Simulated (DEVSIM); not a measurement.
Model (solved in DEVSIM): 1D drift-diffusion, Boltzmann statistics, complete ionisation; no tunnelling, impact ionisation, image-force lowering or self-heating.

Device: GaP n-p junction from an implanted or diffused profile, at 400 K.

```
layer (left to right)  material  thickness (μm)  Na (cm⁻³)  τn (s)  τp (s)
---------------------  --------  --------------  ---------  ------  ------
1                           GaP            4.80       6e16  2.2e-6  2.2e-6
```

Added donor profile: 5.1e18 cm⁻³ × exp(−(x − 0 μm)²/(2·(0.056 μm)²)). Left contact: ohmic. Right contact: ohmic. Voltage is applied to the left contact. Recombination: SRH at mid-gap, radiative, Auger. Mobility is μmin + (μ − μmin)/(1 + (N/Nref)^α).

This is a model device: material constants are rounded textbook-type values typed into the input, and sizes, dopings and lifetimes were drawn at random. Values at 300 K; Nc and Nv go as T^1.5, mobilities as T to minus their exponent, the gap by Varshni's rule with the affinity fixed.

```tsv
parameter	GaP
gap (eV)	2.26
affinity (eV)	3.8
permittivity	11.1
Nc (cm⁻³)	1.8e19
Nv (cm⁻³)	1.9e19
μn (cm²/Vs)	250
μp (cm²/Vs)	150
μn,min	10
μp,min	10
Nref,n	4.4e18
Nref,p	1e18
αn	0.8
αp	0.85
T exponent of μn	1.6
T exponent of μp	1.98
B (cm³/s)	1e-13
Cn (cm⁶/s)	1e-30
Cp (cm⁶/s)	1e-30
Varshni α (eV/K)	0.00058
Varshni β (K)	372
```

One input was changed, with this effect: potential step across the device at zero bias 1.945 → 1.982 V; dark forward voltage at 1 A/cm² 1.626 → 1.656 V; dark forward voltage at 100 A/cm² 1.798 → 1.823 V.

**Question.** Which change was it?
A) peak of the profile 5.1e+18 → 2.6e+18 cm^-3
B) thickness of layer 1 4.8 → 0.96 μm
C) doping Na of layer 1 6e+16 → 1.8e+17 cm^-3
D) constant mobility in place of the doping-dependent one
E) Auger recombination switched off
F) minority lifetime in layer 1 2.2e-06 → 2.2e-05 s
G) straggle of the profile 0.056 → 0.039 μm

**Answer.** C, doping Na of layer 1 6e+16 → 1.8e+17 cm^-3
